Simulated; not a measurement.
Candidates: NiBi (P6₃/mmc, No. 194; start mp-999318), GeRh (Pnma, No. 62), HfAu (P4/nmm, No. 129; start mp-1007755), TiPd (Pmma, No. 51; start mp-980094), LaPt (Cmcm, No. 63; start mp-1002104), MoRh (P-6m2, No. 187; start mp-1221419). Level: r²SCAN (plane waves, PAW).

Caveats: the relaxation could not lower the start's symmetry, so the cell can be a saddle point above a distorted one (NiBi, HfAu, TiPd, LaPt, MoRh). The program's density-functional and Hartree–Fock values are scalar-relativistic unless marked +SOC, with PAW data made under PBE.

Question: Which of them have a computed equilibrium volume per atom between 17 and 22 Å³/atom?

Answer: NiBi (P6₃/mmc, No. 194), HfAu (P4/nmm, No. 129). The values: NiBi (P6₃/mmc, No. 194) 19.25 Å³/atom; GeRh (Pnma, No. 62) 15.09 Å³/atom; HfAu (P4/nmm, No. 129) 19.29 Å³/atom; TiPd (Pmma, No. 51) 15.45 Å³/atom; LaPt (Cmcm, No. 63) 25.31 Å³/atom; MoRh (P-6m2, No. 187; start mp-1221419) 14.54 Å³/atom.

A start named mp-… is a Materials Project structure, which can be a computed phase never made.
